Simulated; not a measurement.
Start of a relaxation of Cu(In,Ga)Te2 alloy cell Cu2GaInTe4 (chalcopyrite start), prepared with a machine-learned potential:

```yaml
crystal:
  lattice:
    - [6.18790, 0.00000, 0.00000]
    - [0.00000, 6.18829, 0.00000]
    - [0.00000, 0.00000, 12.38227]
  atoms:
    - { symbol: Cu, position: [0.00000, 0.00000, 0.00539] }
    - { symbol: Cu, position: [0.50000, 0.50000, 0.49358] }
    - { symbol: Cu, position: [0.00000, 0.50000, 0.24461] }
    - { symbol: Cu, position: [0.50000, 0.00000, 0.75642] }
    - { symbol: In, position: [0.00000, 0.00000, 0.49486] }
    - { symbol: Ga, position: [0.50000, 0.50000, 0.00561] }
    - { symbol: Ga, position: [0.50000, 0.00000, 0.24439] }
    - { symbol: In, position: [0.00000, 0.50000, 0.75514] }
    - { symbol: Te, position: [0.28667, 0.25000, 0.62500] }
    - { symbol: Te, position: [0.76499, 0.75000, 0.12500] }
    - { symbol: Te, position: [0.73804, 0.22601, 0.88747] }
    - { symbol: Te, position: [0.26196, 0.72600, 0.36253] }
    - { symbol: Te, position: [0.23501, 0.25000, 0.12500] }
    - { symbol: Te, position: [0.71333, 0.75000, 0.62500] }
    - { symbol: Te, position: [0.73804, 0.27399, 0.36253] }
    - { symbol: Te, position: [0.26196, 0.77400, 0.88747] }
```

Level of theory: PBE (plane waves to 420 eV, PAW). Spin–orbit coupling is left out. Its k-point mesh 4×4×2, Fermi–Dirac width 0.01 eV.

Held fixed: nothing of the cell; free forces relaxed under 0.03 eV/Å.

Problem. What does it relax into, and how much energy is released?

Solution. The energy falls by 0.020 eV, and the end has space group P222_1, which the start had and the run cannot lower.

```yaml
crystal:
  lattice:
    - [6.19419, 0.00000, 0.00000]
    - [0.00000, 6.18847, 0.00000]
    - [0.00000, 0.00000, 12.42115]
  atoms:
    - { symbol: Cu, position: [0.00000, 0.00000, 0.00464] }
    - { symbol: Cu, position: [0.50000, 0.50000, 0.49470] }
    - { symbol: Cu, position: [0.00000, 0.50000, 0.24536] }
    - { symbol: Cu, position: [0.50000, 0.00000, 0.75530] }
    - { symbol: In, position: [0.00000, 0.00000, 0.49632] }
    - { symbol: Ga, position: [0.50000, 0.50000, 0.00424] }
    - { symbol: Ga, position: [0.50000, 0.00000, 0.24576] }
    - { symbol: In, position: [0.00000, 0.50000, 0.75368] }
    - { symbol: Te, position: [0.28502, 0.25000, 0.62500] }
    - { symbol: Te, position: [0.76434, 0.75000, 0.12500] }
    - { symbol: Te, position: [0.74092, 0.22653, 0.88440] }
    - { symbol: Te, position: [0.25908, 0.72653, 0.36560] }
    - { symbol: Te, position: [0.23566, 0.25000, 0.12500] }
    - { symbol: Te, position: [0.71498, 0.75000, 0.62500] }
    - { symbol: Te, position: [0.74092, 0.27347, 0.36560] }
    - { symbol: Te, position: [0.25908, 0.77347, 0.88440] }
```
